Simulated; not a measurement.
Consider GaAs in the zinc blende structure (space group F-43m, No. 216; a = 5.6656 Å).

The change: a hydrostatic pressure of 1.8 GPa.

Levels (PAW, earlier PAW set): r2SCAN (500 eV, spin-orbit coupling left out); HSE06 (420 eV, no SOC); HSE06+SOC (420 eV, with spin-orbit coupling).

One geometry, relaxed with r2SCAN, under each level:

The valence-band top lists the three highest levels at Γ (Kramers pairs under SOC), from the VBM.

```csv
level,band gap,lowest conduction level above the VBM at special points,valence-band top at Γ
r2SCAN,1.16 eV,Γ 1.16 eV; L 1.43 eV; X 1.73 eV,"0.00, 0.00, 0.00 eV"
HSE06,1.57 eV,Γ 1.57 eV; L 1.82 eV; X 2.03 eV,–
HSE06+SOC,(withheld),(withheld),(withheld)
```

Problem. Give the withheld HSE06+SOC results.

Solution. 
- HSE06+SOC, band gap: 1.45 eV
- HSE06+SOC, lowest conduction level above the VBM at special points: Γ 1.45 eV; L 1.70 eV; X 1.91 eV
- HSE06+SOC, valence-band top at Γ: 0.00, 0.00, -0.37 eV

Single points use the geometry relaxed with r2SCAN. Their cutoffs differ, which shifts pressures a little. Differences between runs with and without spin-orbit coupling are approximate. Load acts through the strain it causes; cell and atoms are relaxed under it. No phonon test of stability was made.
